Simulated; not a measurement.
# A computed series for Ni3Sn4: response to strain

The parent structure is Ni₃Sn₄ (space group C2/m, No. 12; non-magnetic).

```
CELL_PARAMETERS angstrom
      6.15365    -2.04983     0.00000
      6.15365     2.04983     0.00000
     -1.37363     0.00000     5.08993
ATOMIC_POSITIONS crystal
  Ni 0.00000 0.00000 0.00000
  Ni 0.78393 0.78393 0.66394
  Ni 0.21607 0.21607 0.33606
  Sn 0.57245 0.57245 0.31293
  Sn 0.42755 0.42755 0.68707
  Sn 0.82848 0.82848 0.18808
  Sn 0.17152 0.17152 0.81192
```

Cartesian axes are those of the cell as printed.

Strains are applied to the cell and any free atomic positions relax; under biaxial strain the out-of-plane vector relaxes too.

Calculations: plane-wave PAW DFT at the PBE level (unnamed code 420 eV), scalar-relativistic without spin-orbit coupling, earlier PAW set.

Notes on the quantities. pressure: mean of the normal stresses, compression positive.

| variant | pressure | volume per atom |
|---|---|---|
| base | 0.0 GPa | 18.34 Å³ |
| biaxial strain −1.14 %, plane normal [001], relaxed out of plane | 1.3 GPa | (withheld) |
| biaxial strain −0.19 %, plane normal [001], relaxed out of plane | (withheld) | 18.30 Å³ |
| biaxial strain +3.03 %, plane normal [001], relaxed out of plane | -2.9 GPa | 19.02 Å³ |
| biaxial strain +4.04 %, plane normal [001], relaxed out of plane | -3.7 GPa | (withheld) |
| isotropic strain −2.51 % | 9.2 GPa | 17.00 Å³ |
| uniaxial strain ε_zz = −4.18 % | 4.9 GPa | 17.58 Å³ |
| uniaxial strain ε_zz = +2.43 % | -2.2 GPa | 18.79 Å³ |
| tensor shear ε_xy = +0.62 % | 0.0 GPa | 18.34 Å³ |

Task: Some entries are withheld; estimate them.

Result: 
- biaxial strain −1.14 %, plane normal [001], relaxed out of plane, volume per atom: 18.11 Å³
- biaxial strain −0.19 %, plane normal [001], relaxed out of plane, pressure: 0.2 GPa
- biaxial strain +4.04 %, plane normal [001], relaxed out of plane, volume per atom: 19.25 Å³

Without a gap, meshes like the base's 11×11×8 leave anisotropic stresses uncertain by several tenths of a GPa, and small strain energies with them. Stability against distortions was not tested. Starting moments died away, wholly or in part, for the base; another magnetic solution may exist. The final runs are not spin-polarised.
